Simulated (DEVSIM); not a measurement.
Device: Schottky contact on n-type InP, at 250 K.

| layer (left to right) | material | thickness (μm) | Nd (cm⁻³) | τn (s) | τp (s) |
|---|---|---|---|---|---|
| 1 | InP | 2.20 | 1.3e17 | 6.6e-10 | 6.6e-10 |

Left contact: Schottky, work function 5.04 eV, emission velocity 1.9e6 cm/s. Right contact: ohmic. Voltage is applied to the left contact. Recombination: SRH at mid-gap, Auger. Mobility is μmin + (μ − μmin)/(1 + (N/Nref)^α).

This is a model device: material constants are rounded textbook-type values typed into the input, and sizes, dopings and lifetimes were drawn at random. Values at 300 K; Nc and Nv go as T^1.5, mobilities as T to minus their exponent, the gap by Varshni's rule with the affinity fixed.

| parameter | InP |
|---|---|
| gap (eV) | 1.344 |
| affinity (eV) | 4.38 |
| permittivity | 12.5 |
| Nc (cm⁻³) | 5.7e17 |
| Nv (cm⁻³) | 1.1e19 |
| μn (cm²/Vs) | 5200 |
| μp (cm²/Vs) | 170 |
| μn,min | 400 |
| μp,min | 10 |
| Nref,n | 3e17 |
| Nref,p | 4.9e17 |
| αn | 0.47 |
| αp | 0.62 |
| T exponent of μn | 2 |
| T exponent of μp | 2 |
| Cn (cm⁶/s) | 9e-31 |
| Cp (cm⁶/s) | 9e-31 |
| Varshni α (eV/K) | 0.000363 |
| Varshni β (K) | 162 |

Model (solved in DEVSIM): 1D drift-diffusion, Boltzmann statistics, complete ionisation; no tunnelling, impact ionisation, image-force lowering or self-heating. Metal contacts follow the ideal Schottky-Mott rule: no Fermi-level pinning, no interface dipoles.

The doping Nd of layer 1 was swept, all else fixed.

```json
[
 {"doping Nd of layer 1 (cm^-3)": "3.9e15", "potential step across the device at zero bias (V)": "0.559", "largest field in the device at zero bias (V/cm)": "25000", "dark forward voltage at 100 A/cm² (V)": "0.513"},
 {"doping Nd of layer 1 (cm^-3)": "1.3e16", "potential step across the device at zero bias (V)": "0.584", "largest field in the device at zero bias (V/cm)": "46000", "dark forward voltage at 100 A/cm² (V)": "0.508"},
 {"doping Nd of layer 1 (cm^-3)": "3.9e16", "potential step across the device at zero bias (V)": "0.608", "largest field in the device at zero bias (V/cm)": "81000", "dark forward voltage at 100 A/cm² (V)": "0.506"},
 {"doping Nd of layer 1 (cm^-3)": "1.3e17", "potential step across the device at zero bias (V)": "0.634", "largest field in the device at zero bias (V/cm)": "150000", "dark forward voltage at 100 A/cm² (V)": "0.506"}
]
```

From the first row to the last the potential step across the device at zero bias goes from 0.559 to 0.634. From the first row to the last the largest field in the device at zero bias goes from 25000 to 150000.
